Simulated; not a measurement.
An input (DFT with PBE, PAW potentials and a 420 eV plane-wave cutoff, no SOC):

Input:
```yaml
crystal:
  lattice:
    - [4.5361753351, 0, 0]
    - [0, 4.5361753351, 0]
    - [0, 0, 12.8078781392]
  atoms:
    - { symbol: As, position: [0.5, 0, 0.3837697655] }
    - { symbol: Sb, position: [0, 0.5, 0.133485144] }
    - { symbol: Sb, position: [0.5, 0, 0.866514856] }
    - { symbol: As, position: [0, 0.5, 0.6162302345] }
    - { symbol: In, position: [0, 0, 0.7327717907] }
    - { symbol: In, position: [0.5, 0.5, 0.5] }
    - { symbol: In, position: [0, 0, 0.2672282093] }
    - { symbol: In, position: [0.5, 0.5, 0] }
basis: { ecutwfc: 420, ecutrho_ratio: 4, xc_grid: 2, fft_grid_basis: typed }
kpoints: { mp_grid: { grid: [10, 10, 4] } }
hamiltonian:
  xc: pbe
  dispersion: none
  pseudopotentials: { kind: paw }
scf: { occupations: { method: fermi_dirac, width: 0.05 }, convergence: { dr2_threshold: 0.0000000008 } }
output: { forces: true, stress: true }
checkpoint: { write: state.ck, write_every: 1000 }
```

Task: Which symmetry and how many k-points will the program report, and about how many plane waves at Γ?

Result: Space group P-4m2 (ITA 115) with 8 operations, k-points 63 of 400, and 5139 plane waves at Γ.

Each cell is one ordered arrangement of few atoms, which overstates ordering effects compared with a random alloy. Stability against distortions was not tested. All final runs are without spin polarisation. The cell was made from InAs by this change: x(Sb) = 0.5, 8 atoms, P-4m2.
